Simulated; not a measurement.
Start from Na in the bcc (W type) structure (space group Im-3m, No. 229).

```cif
data_Na2
_chemical_formula_sum 'Na2'
_space_group_name_H-M_alt 'Im-3m'
_space_group_IT_number 229
_space_group_name_Hall '-I 4 2 3'
_cell_length_a 4.17074
_cell_length_b 4.17074
_cell_length_c 4.17074
_cell_angle_alpha 90.000
_cell_angle_beta 90.000
_cell_angle_gamma 90.000
loop_
_atom_site_label
_atom_site_type_symbol
_atom_site_symmetry_multiplicity
_atom_site_Wyckoff_symbol
_atom_site_fract_x
_atom_site_fract_y
_atom_site_fract_z
_atom_site_occupancy
Na1 Na 2 a 0.00000 0.00000 0.00000 1
```
(The calculation used a cell of 1 atom; values per cell refer to that cell.)

The other end (x = 1) is Li in the bcc (W type) structure (space group Im-3m, No. 229): 20.25 Å³/atom, gap zero.

The values are results of PBEsol (PAW; 420 eV plane waves; no spin-orbit coupling), not measurements.

Before the change:

* **Volume per atom**: 36.28 Å³
* **Band gap**: zero

One thing is altered: a fraction x = 0.5 of the Na sites is given to Li, ordered in a cell of 4 atoms (starting symmetry P2_1/m) and fully relaxed.

Tabulated Pauling electronegativity and covalent radius: Na 0.93, 1.66 Å; Li 0.98, 1.28 Å.

Starting cell:

```yaml
crystal:
  lattice:
    - [-1.91892, 1.91892, 1.91892]
    - [3.83784, 3.83784, 0.00000]
    - [-1.91892, 1.91892, -5.75676]
  atoms:
    - { symbol: Na, position: [0.00000, 0.00000, 0.00000] }
    - { symbol: Li, position: [0.50000, 0.00000, 0.50000] }
    - { symbol: Na, position: [0.25000, 0.50000, 0.75000] }
    - { symbol: Li, position: [0.75000, 0.50000, 0.25000] }
```

What does the calculation give for the mixing energy, volume per atom and band gap after the change?

The mixing energy comes out as +0.05 eV/atom (to 0.01 eV only: unlike meshes or grids); the volume per atom shrinks by 8.11 Å³ to 28.17 Å³; the band gap remains zero.

Each cell is one ordered arrangement of few atoms, which overstates ordering effects compared with a random alloy. Whether these cells are dynamically stable was not tested.
